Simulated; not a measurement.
Functionals compared on CO on the 1x1 (0001) surface of hexagonal WC (cut with top plane W), one in a 2x2 cell, started at the site 'top W', in the program (plane waves, PAW). The structure was relaxed with PBE; the other rows are single points on it, each with its references at the same level. Cutoff 420 eV (500 eV for r2SCAN).

Set-up: 30 atoms, 8.4 Å thick at the start under the adsorbate (thin: gaps and levels are the slab's own); mesh 6x6x1; 0.1 eV smearing; dipole correction on; 12 atoms held, the rest relaxed; held to the start's symmetry, so lower structures may exist; no spin, no spin-orbit, no U, no dispersion correction. At the end it is bonded to W. In PBE it is, or lies within 0.03 eV of, the lowest of the starts that converged. These notes are the PBE run's. Adsorption energies are against CO(g). A negative adsorption energy means that the adsorbate is more stable on the surface than in its reference.

| functional | adsorption energy (eV) | work function of the top face (eV) | change of the work function (eV) | rough cost of the single point |
|---|---|---|---|---|
| PBE | -1.78 | 5.54 | 0.64 | – |
| RPBE | ? | ? | ? | around 2.4 core-minutes (rough) |
| r2SCAN | -1.84 | 5.66 | 0.60 | around 4 core-minutes (rough) |

### Question
What belongs in the gaps?

### Answer

- RPBE, adsorption energy (eV): -1.51
- RPBE, work function of the top face (eV): 5.42
- RPBE, change of the work function (eV): 0.64

The program is a first-principles code.
